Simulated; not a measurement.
# Bare wurtzite AlN nanowire along [0001], 108 atoms a period

All values below come from PBE (plane waves to 420 eV, PAW). Mesh 1×1×6. No spin polarisation, so a magnetic state wasn't tested. It repeats along c; a and b span vacuum. An idealised model, cut from the bulk lattice. It keeps the symmetry and period of its start, so it need not be a minimum against all distortions. Buckling under compression is shut out by symmetry and the short period.

```
Item                                                                                            Value
---------------------------------------------------------  ------------------------------------------
period along the axis (108 atoms)                                                             5.051 Å
largest distance between nuclei across the axis                                               15.76 Å
energy over the bulk wurtzite AlN                                                       +327 meV/atom
PBE gap                                                    2.78 eV, indirect, from the zone edge to Γ
electron mass along the axis (PBE)                                                            0.39 mₑ
hole mass along the axis (PBE)                                                                 5.5 mₑ
valence and conduction edges under the vacuum level (PBE)                            5.71 and 2.93 eV
axial stiffness dF/dε                                                                          599 nN
```
